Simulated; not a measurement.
What uniaxial stress, 5 GPa compression along x does to YCo2

Take YCo2 in the cubic Laves (MgCu2 type) structure (space group Fd-3m, No. 227; a = 7.0517 Å; ferromagnetic) as the base. Axes: x, y, z lie along the cube axes.

The change: uniaxial stress, 5 GPa compression along x, with the cell and atoms free to relax against it.

Calculations: PBEsol (PAW; 420 eV plane waves; without spin-orbit coupling). Settings: 12×12×12 k-points, 0.05 eV Fermi–Dirac smearing.

Volume per atom: 14.50 Å³ (base 14.61 Å³)
Space group: I4_1/amd (No. 141) (base Fd-3m (No. 227))
Shortest interatomic distance: 2.455 Å (base 2.493 Å)
Energy relative to the base (free energy F): +14 meV/atom
Band gap: zero (base zero)
Magnetic state: ferromagnetic (base ferromagnetic)
Largest site moment: 1.06 μB (base 1.03 μB)
Strain response (xx, yy, zz): (−6.01, +2.75, +2.75) % (rough)

Final structure:

```
CELL_PARAMETERS angstrom
      0.00000     3.62291     3.62291
      3.31397     0.00000     3.62291
      3.31397     3.62291     0.00000
ATOMIC_POSITIONS crystal
  Y  0.00000 0.00000 0.00000
  Y  0.25000 0.25000 0.25000
  Co 0.62500 0.62500 0.12500
  Co 0.62500 0.12500 0.62500
  Co 0.62500 0.62500 0.62500
  Co 0.12500 0.62500 0.62500
```

Cost of the whole job for the changed cell (relaxation, final SCF and bands): around 15 core-minutes (rough).

The magnetic state is the one reached from the starting moments; real YCo2 is an exchange-enhanced paramagnet without magnetic order, so the ferromagnetism here belongs to the calculation. Without a gap, meshes like the base's 12×12×12 leave anisotropic stresses uncertain by several tenths of a GPa, and small strain energies with them. Beyond what the load breaks, stability against distortions was not tested.
